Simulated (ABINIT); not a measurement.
```
CELL_PARAMETERS angstrom
      3.81260     0.00000     0.00000
     -1.90630     3.30181     0.00000
      0.00000     0.00000    17.09987
ATOMIC_POSITIONS crystal
  Zr 0.99352 0.98987 0.50139
  Se 0.34090 0.67284 0.58953
  Se 0.66558 0.33729 0.40908
```

Method: Wu-Cohen GGA, PAW (JTH v2.0 PBE PAW, files made for PBE) (plane waves; ABINIT 10.0.3).

The set-up and first iterations of an ABINIT log for a sheet of ZrSe2 (3 atoms in the cell):

```
 Symmetries : space group P1 (#  1); Bravais aP (primitive triclinic)

 -outvars: echo values of preprocessed input variables --------
            acell      1.0000000000E+00  1.0000000000E+00  1.0000000000E+00 Bohr
           diemac      2.00000000E+01
             ecut      2.00000000E+01 Hartree
              ixc          23
         kptrlatt        4    0    0      0    4    0      0    0    1
          kptrlen      2.88191095E+01
            natom           3
            nband          17
            ngfft          30      30     135
          ngfftdg          45      45     192
             nkpt          10
            nstep          50
             nsym           1
           ntypat           2
           occopt           6
        pawecutdg      4.00000000E+01 Hartree
         pawxcdev           0
            rprim      7.2047773817E+00  0.0000000000E+00  0.0000000000E+00
   [... lines left out ...]
                       3.4090400000E-01  6.7284100000E-01  5.8952900000E-01
                       6.6557600000E-01  3.3729200000E-01  4.0907900000E-01
            znucl       40.00000   34.00000

== DATASET  1 ==================================================================

 Exchange-correlation functional for the present dataset will be:
  GGA: Wu Cohen functional - ixc=23
 Citation for XC functional:
  Z. Wu and R. E. Cohen, PRB 73, 235116 (2006)

 Real(R)+Recip(G) space primitive vectors, cartesian coordinates (Bohr,Bohr^-1):
 R(1)=  7.2047774  0.0000000  0.0000000  G(1)=  0.1387968  0.0801344  0.0000000
 R(2)= -3.6023887  6.2395204  0.0000000  G(2)=  0.0000000  0.1602687  0.0000000
 R(3)=  0.0000000  0.0000000 32.3140711  G(3)=  0.0000000  0.0000000  0.0309463
 Unit cell volume ucvol=  1.4526582E+03 bohr^3
 Angles (23,13,12)=  9.00000000E+01  9.00000000E+01  1.19999999E+02 degrees

 Coarse grid specifications (used for wave-functions):

 getcut: wavevector=  0.0000  0.0000  0.0000  ngfft=  30  30 135
         ecut(hartree)=     20.000   => boxcut(ratio)=   2.05984

 Fine grid specifications (used for densities):

 getcut: wavevector=  0.0000  0.0000  0.0000  ngfft=  45  45 192
         ecut(hartree)=     40.000   => boxcut(ratio)=   2.08696

   1.87172840E+03                                ecore*ucvol(ha*bohr**3)

_setup2: Arith. and geom. avg. npw (full set) are    6204.688    6204.655
--- !BeginCycle
solver: {iscf: 17, nstep: 50, nline: 4, wfoptalg: 10, }
tolerances: {toldfe: 1.00E-09, }
...

     iter   Etot(hartree)      deltaE(h)  residm     nres2
 ETOT  1  -66.855037722847    -6.686E+01 6.404E-02 1.188E+01
 ETOT  2  -66.873672021163    -1.863E-02 6.696E-03 1.978E+00
 ETOT  3  -66.869753191993     3.919E-03 6.807E-04 2.813E-01
 ETOT  4  -66.869575816097     1.774E-04 1.807E-03 1.403E-02
 ETOT  5  -66.869455464526     1.204E-04 2.503E-04 3.447E-03
```

**Question.** How does the run end?

**Answer.** The run converged in 25 iterations. Its thresholds were met; that alone does not show that basis and mesh suffice. It ends on: free energy E − TS -1819.60 eV; top of the valence band (on the code's own zero) -2.60 eV; gap on the k-point mesh 0.54 eV; pressure averaged over the cell with its vacuum -0.30 GPa; largest force (vector length) 0.482 eV/Å. The log goes on:

```
   [... 16 lines left out ...]
 ETOT 22  -66.869231048366    -2.812E-09 1.990E-06 5.413E-10
 ETOT 23  -66.869231050486    -2.120E-09 5.073E-07 1.258E-10
 ETOT 24  -66.869231050871    -3.848E-10 1.209E-06 3.779E-11
 ETOT 25  -66.869231050913    -4.260E-11 3.078E-07 2.132E-11
 At SCF step   25, etot is converged :
  for the second time, diff in etot=  4.260E-11 < toldfe=  1.000E-09

 Cartesian components of stress tensor (hartree/bohr^3)
  sigma(1 1)=  1.38100202E-05  sigma(3 2)=  3.00202980E-06
  sigma(2 2)=  1.80839625E-05  sigma(3 1)=  7.35572691E-06
  sigma(3 3)= -9.30107080E-07  sigma(2 1)= -2.77257300E-06

 ----iterations are completed or convergence reached----

 reduced coordinates (array xred) for    3 atoms
      -0.006480000000     -0.010133000000      0.501393000000
       0.340904000000      0.672841000000      0.589529000000
       0.665576000000      0.337292000000      0.409079000000
 cartesian forces (eV/Angstrom) at end:
    1      0.01999084741460    -0.03779353210059    -0.47989456824586
    2     -0.10425311583229    -0.01919893163173     0.26848635733965
    3      0.08426226841769     0.05699246373232     0.21140821090621
 frms,max,avg= 2.0289316E-01 4.7989457E-01  -1.637E-05  3.217E-05 -2.756E-05 e/A
   [... lines left out ...]
 Fermi (or HOMO) energy (hartree) =  -0.08110   Average Vxc (hartree)=  -0.15070
   [... lines left out ...]
local_psp           : -2.88525677247022E+02
internal            : -6.68693726683183E+01
'-kT*entropy'       :  1.43429012981162E-04
total_energy        : -6.68692292393053E+01
total_energy_eV     : -1.81960426525307E+03
...

-Cartesian components of stress tensor (GPa)         [Pressure= -3.0366E-01 GPa]
- sigma(1 1)=  4.06304753E-01  sigma(3 2)=  8.83227511E-02
- sigma(2 2)=  5.32048457E-01  sigma(3 1)=  2.16412921E-01
- sigma(3 3)= -2.73646904E-02  sigma(2 1)= -8.15719001E-02

 Calculation completed.
```

For comparison: a first run (DFT, PBEsol, plane waves, PAW (JTH v2.0 PBE PAW, files made for PBE)) was changed to give this one (ixc: -116133 → 23), and from it to this one the largest force hardly changes (0.480 to 0.482 eV/Å) and the gap on the mesh moves little (0.535 to 0.540 eV).

The starting cell was generated: these elements placed on a structure prototype, without a prior relaxation; it need not be a known phase or ordering of this composition. Its atoms were displaced at random. The potentials were made for another functional than the one used.

The run was DFT, Wu-Cohen GGA, plane waves, PAW (JTH v2.0 PBE PAW, files made for PBE). Main settings of its input:

```
setting                                        value
----------  ----------------------------------------
pseudos     [Zr.GGA_PBE-JTH.xml, Se.GGA_PBE-JTH.xml]
ecut                                           20 Ha
pawecutdg                                      40 Ha
pawxcdev                                           0
ixc                                               23
occopt                                             6
tsmear                                        0.2 eV
ngkpt                                          4 4 1
nshiftk                                            1
shiftk                                         0 0 0
potentials                          JTH v2.0 PBE PAW
nband                                             17
```
